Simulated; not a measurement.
Related cells compared by their work function (top / bottom face where they differ).

Cell A: a slab of Cu (fcc, Fm-3m) cut along (111), 46 atoms, hexagonal cell of 7.70 Å (51.3 Å²), symmetry P3m1 within 0.02 Å, 10.6 Å thick under 16 Å of vacuum, in-plane vectors held at the crystal's; planes from bottom to top: Cu9 × 5 | I; added, foreign or displaced atoms, above the top plane: I bound to 3 Cu at 2.68 Å; spin state with PBE: run without spin, k-point mesh 6×6×1.
```xyz
46
Lattice="7.6982 0.0000 0.0000 3.8491 6.6668 0.0000 0.0000 0.0000 26.5539" Properties=species:S:1:pos:R:3 pbc="T T T"
Cu     7.6981     1.4816     8.0329
Cu     2.5662     1.4816     8.0329
Cu     5.1321     1.4829     8.0382
Cu     8.9813     3.7037     8.0350
Cu     3.8503     3.7031     8.0382
Cu     6.4140     3.7031     8.0382
Cu    10.2643     5.9261     8.0350
Cu     5.1321     5.9259     8.0329
Cu     7.6982     5.9261     8.0350
Cu     0.0034     0.0019    10.1100
Cu     2.5627     0.0019    10.1100
Cu     5.1321    -0.0009    10.1087
Cu     1.2830     2.2184    10.1100
Cu     3.8489     2.2222    10.1117
Cu     6.4154     2.2222    10.1117
Cu     2.5653     4.4450    10.1087
Cu     5.1321     4.4448    10.1117
Cu     7.6990     4.4450    10.1087
Cu     1.2830     0.7408    12.2119
Cu     3.8494     0.7406    12.1862
Cu     6.4149     0.7406    12.1862
Cu     2.5661     2.9634    12.1862
Cu     5.1321     2.9630    12.1866
Cu     7.6982     2.9634    12.1862
Cu     3.8488     5.1852    12.1862
Cu     6.4155     5.1852    12.1862
Cu     8.9813     5.1853    12.1881
Cu     7.6813     1.4913    14.2782
Cu     2.5830     1.4913    14.2782
Cu     5.1321     1.4905    14.2750
Cu     8.9813     3.7005    14.2591
Cu     3.8568     3.6993    14.2750
Cu     6.4074     3.6993    14.2750
Cu    10.2672     5.9278    14.2591
Cu     5.1321     5.9065    14.2782
Cu     7.6953     5.9278    14.2591
Cu    -0.0006    -0.0004    16.3246
Cu     2.5667    -0.0004    16.3246
Cu     5.1321    -0.0204    16.3202
Cu     1.2830     2.2230    16.3246
Cu     3.8128     2.2013    16.3824
Cu     6.4515     2.2013    16.3824
Cu     2.5484     4.4547    16.3202
Cu     5.1321     4.4865    16.3824
Cu     7.7158     4.4547    16.3202
I      5.1321     2.9630    18.5889
```

Cell B: a slab of Cu (fcc, Fm-3m) cut along (111), 46 atoms, hexagonal cell of 7.70 Å (51.3 Å²), symmetry Cm within 0.02 Å, 10.2 Å thick under 16 Å of vacuum, in-plane vectors held at the crystal's; planes from bottom to top: Cu9 × 4 | Cu8 | CuI; Cu missing from the crystal's sites; added, foreign or displaced atoms, above the top plane: I bound to 4 Cu at 2.71–3.02 Å; Cu bound to 3 Cu at 2.38–2.41 Å; spin state with PBE: run without spin, k-point mesh 6×6×1.
```yaml
crystal:
  lattice:
    - [7.69821, 0.00000, 0.00000]
    - [3.84911, 6.66685, 0.00000]
    - [0.00000, 0.00000, 26.33829]
  atoms:
    - { symbol: Cu, position: [0.88836, 0.22191, 0.30465] }
    - { symbol: Cu, position: [0.22169, 0.22169, 0.30467] }
    - { symbol: Cu, position: [0.55534, 0.22134, 0.30489] }
    - { symbol: Cu, position: [0.88822, 0.55537, 0.30513] }
    - { symbol: Cu, position: [0.22134, 0.55534, 0.30489] }
    - { symbol: Cu, position: [0.55526, 0.55526, 0.30473] }
    - { symbol: Cu, position: [0.88825, 0.88825, 0.30503] }
    - { symbol: Cu, position: [0.22191, 0.88836, 0.30465] }
    - { symbol: Cu, position: [0.55537, 0.88822, 0.30513] }
    - { symbol: Cu, position: [0.99985, 0.99985, 0.38343] }
    - { symbol: Cu, position: [0.33192, 0.00020, 0.38372] }
    - { symbol: Cu, position: [0.66623, 0.99982, 0.38394] }
    - { symbol: Cu, position: [0.00020, 0.33192, 0.38372] }
    - { symbol: Cu, position: [0.33280, 0.33280, 0.38334] }
    - { symbol: Cu, position: [0.66593, 0.33256, 0.38347] }
    - { symbol: Cu, position: [0.99982, 0.66623, 0.38394] }
    - { symbol: Cu, position: [0.33256, 0.66593, 0.38347] }
    - { symbol: Cu, position: [0.66627, 0.66627, 0.38343] }
    - { symbol: Cu, position: [0.11001, 0.11001, 0.46345] }
    - { symbol: Cu, position: [0.44308, 0.11141, 0.46236] }
    - { symbol: Cu, position: [0.77872, 0.11063, 0.46267] }
    - { symbol: Cu, position: [0.11141, 0.44308, 0.46236] }
    - { symbol: Cu, position: [0.44360, 0.44360, 0.46245] }
    - { symbol: Cu, position: [0.77726, 0.44400, 0.46212] }
    - { symbol: Cu, position: [0.11063, 0.77872, 0.46267] }
    - { symbol: Cu, position: [0.44400, 0.77726, 0.46212] }
    - { symbol: Cu, position: [0.77708, 0.77708, 0.46242] }
    - { symbol: Cu, position: [0.88672, 0.22333, 0.54280] }
    - { symbol: Cu, position: [0.22308, 0.22308, 0.54238] }
    - { symbol: Cu, position: [0.55391, 0.22134, 0.54135] }
    - { symbol: Cu, position: [0.89115, 0.55332, 0.54083] }
    - { symbol: Cu, position: [0.22134, 0.55391, 0.54135] }
    - { symbol: Cu, position: [0.55420, 0.55420, 0.54094] }
    - { symbol: Cu, position: [0.88828, 0.88828, 0.54197] }
    - { symbol: Cu, position: [0.22333, 0.88672, 0.54280] }
    - { symbol: Cu, position: [0.55332, 0.89115, 0.54083] }
    - { symbol: Cu, position: [0.99950, 0.99950, 0.62100] }
    - { symbol: Cu, position: [0.33293, 0.99694, 0.62041] }
    - { symbol: Cu, position: [0.66418, 0.00252, 0.62021] }
    - { symbol: Cu, position: [0.99694, 0.33293, 0.62041] }
    - { symbol: I, position: [0.36429, 0.36429, 0.67978] }
    - { symbol: Cu, position: [0.66729, 0.33151, 0.62052] }
    - { symbol: Cu, position: [0.00252, 0.66418, 0.62021] }
    - { symbol: Cu, position: [0.33151, 0.66729, 0.62052] }
    - { symbol: Cu, position: [0.66444, 0.66444, 0.61839] }
    - { symbol: Cu, position: [0.77178, 0.77178, 0.69036] }
```

Computed with an electronic-structure code (plane waves, PAW), its PAW set soft_1, cutoff 500 eV. The structures are at rest with PBE, within the held lattices; other levels are single points on them. Neutral cells; Fermi-Dirac smearing of at most 0.10 eV in the solids, energies taken to zero width. The lattices are those relaxed with PBE, so at other levels the solids can be strained. Larger cells are relaxed from a start prepared with the learned potential CHGNet, on a coarser mesh till forces fall under 0.03 eV/Å, which some starts already meet. Cells are local rest points, mostly with their start's symmetry. Spin-orbit coupling is left out. The d electrons get no Hubbard U. Values are for these cell sizes. A dispersion term ran beside these levels; it doesn't touch the electrons. Vacuum level less Fermi level; the slabs are metallic.

Predict the work function (top / bottom face where they differ) (eV) of each cell with r2SCAN.


| cell | r2SCAN |
|---|---|
| A | 4.70 / 4.81 |
| B | 4.22 / 4.82 |

With r2SCAN the top face's value of A exceeds that of B by 0.48 eV.

The program is a quantum-chemistry and plane-wave code.
